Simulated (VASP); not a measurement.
**GaN: energy against strain**

GaN (zinc blende, F-43m, 11.432 Å³/atom and stress up to 0.18 GPa in the relaxed cell, cube axes along x, y and z) under an equal strain ε along x and y, with z held. r2SCAN in VASP (plane waves, PAW), 600 eV, 12×12×12 Γ-centred mesh, Gaussian smearing 0.05 eV; ions are relaxed, or left where forces stay under 0.02 eV/Å, within the symmetry of each cell.

Here s stands for strain and y for E less E0.

| strain (%) | E less E0 (meV/atom) |
|---|---|
| -1.50 | 7.83 |
| -1.00 | 3.59 |
| -0.50 | 0.99 |
| 0.00 | 0.00 |
| 0.50 | 0.57 |
| 1.00 | 2.66 |
| 1.50 | 6.22 |
| 3.00 | ? |

### Question
Using a parabola, estimate the missing y at s = 3.00 from the other rows, showing the fit.

### Answer
Least squares gives y = 0.000 - 0.5079·s + 3.1224·s². Residuals (row less fit): 0.043, -0.040, -0.045, 0.000, 0.043, 0.046, -0.044; standard error 0.053 (degrees of freedom: 4). Twice the quadratic coefficient over the volume, 2 × 3.1224 meV × 10⁴ × 0.1602 / 11.432 Å³, is the elastic constants 2(C11 + C12) = 875 ± 6 GPa (± standard error of the fit, which holds the terms cut off). At the withheld row, y = 0.000 - 0.5079 × 3.0 + 3.1224 × 3.0² = 26.578 meV/atom. The calculation gives 25.24 meV/atom, 1.338 meV/atom below the prediction (5.3 % of the range of y in the table). The row lies outside the fitted rows, so this is an extrapolation. From the scatter of the fitted rows alone, a prediction at this place has a standard error of 0.203 meV/atom, so the miss is 6.6 times that.

A polynomial of degree 3 through the 12 other runs of the series gives 25.26 there, so most of the miss is curvature that the fit leaves out. GaN is here a metastable form; wurtzite is the usual one. Rows are the converged runs of the series near zero and its far end, less any whose ions stayed unrelaxed beside relaxed ones; series whose fitted rows scatter by over a few per cent of the range, as at a crossing or softening among them, aren't shown in this form. Most that stay on the fit to the last digits aren't either.
